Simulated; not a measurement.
```
CELL_PARAMETERS angstrom
      7.52646     0.00000     0.00000
     -3.76323     6.51810     0.00000
      0.00000     0.00000    27.75100
ATOMIC_POSITIONS crystal
  B  0.11150 0.22251 0.32069
  B  0.11101 0.55539 0.31932
  B  0.11101 0.88850 0.32069
  B  0.44480 0.22227 0.31942
  B  0.44461 0.55562 0.31932
  B  0.44438 0.88899 0.31932
  B  0.77773 0.22253 0.31942
  B  0.77747 0.55520 0.31942
  B  0.77749 0.88899 0.32069
  N  0.22235 0.11081 0.32064
  N  0.22243 0.44444 0.31900
  N  0.22201 0.77757 0.31900
  N  0.55571 0.11117 0.31842
  N  0.55546 0.44429 0.31842
  N  0.55556 0.77799 0.31900
  N  0.88919 0.11154 0.32064
  N  0.88883 0.44454 0.31842
  N  0.88846 0.77765 0.32064
  Ir 0.23833 0.04881 0.43719
  Ir 0.38030 0.47635 0.43742
  Ir 0.52365 0.90396 0.43742
  Ir 0.66667 0.33333 0.43752
  Ir 0.81048 0.76167 0.43719
  Ir 0.95119 0.18952 0.43719
  Ir 0.09604 0.61970 0.43742
  Ir 0.42848 0.28579 0.51390
  Ir 0.57210 0.71413 0.51379
  Ir 0.71421 0.14269 0.51390
  Ir 0.85731 0.57152 0.51390
  Ir 0.00000 0.00000 0.51390
  Ir 0.14203 0.42790 0.51379
  Ir 0.28587 0.85797 0.51379
  Ir 0.47619 0.09524 0.59108
  Ir 0.61905 0.52381 0.59108
  Ir 0.76190 0.95238 0.59108
  Ir 0.90476 0.38095 0.59108
  Ir 0.04762 0.80952 0.59108
  Ir 0.19048 0.23810 0.59108
  Ir 0.33333 0.66667 0.59096
  Ir 0.23810 0.04762 0.66762
  Ir 0.38095 0.47619 0.66757
  Ir 0.52381 0.90476 0.66757
  Ir 0.66667 0.33333 0.66761
  Ir 0.80952 0.76190 0.66762
  Ir 0.95238 0.19048 0.66762
  Ir 0.09524 0.61905 0.66757
```

Calculation: PBE+D3(BJ) (plane waves to 420 eV, PAW). Spin–orbit coupling is left out. Its k-point mesh 5×5×1, Fermi–Dirac width 0.05 eV. A dipole correction is on.

**Question.** Name the layers and their stacking, and give its binding and band alignment.

**Answer.** Ir-slab (√7×√7) on hBN (3×3), twisted by 19.1° (the planes next to the gap being B/N below and Ir above; layers strained to one cell); the local minimum reached from a spacing of 2.1 Å, and another start can end elsewhere.
```
Quantity                                                                                                                   Value
--------------------------------------------------------------------------------------------------------------  ----------------
step of the vacuum level across the stack (top less bottom)                                                             +0.94 eV
in-plane strain of Ir-slab against the same thin slab relaxed alone                                                       +6.0 %
interaction energy of the frozen layers                                                                             -32.1 meV/Å²
interaction energy without the D3 term at this geometry                                                              +4.5 meV/Å²
work functions of the lower and upper faces                                                                     4.51 and 5.45 eV
electron and hole barriers of hBN, by shifting the isolated sheet's edges rigidly with the potential inside it  3.26 and 1.42 eV
work function of the free Ir-slab face                                                                                   5.45 eV
electron barrier by the Schottky–Mott rule, from the layers frozen as in the stack                                       4.36 eV
```
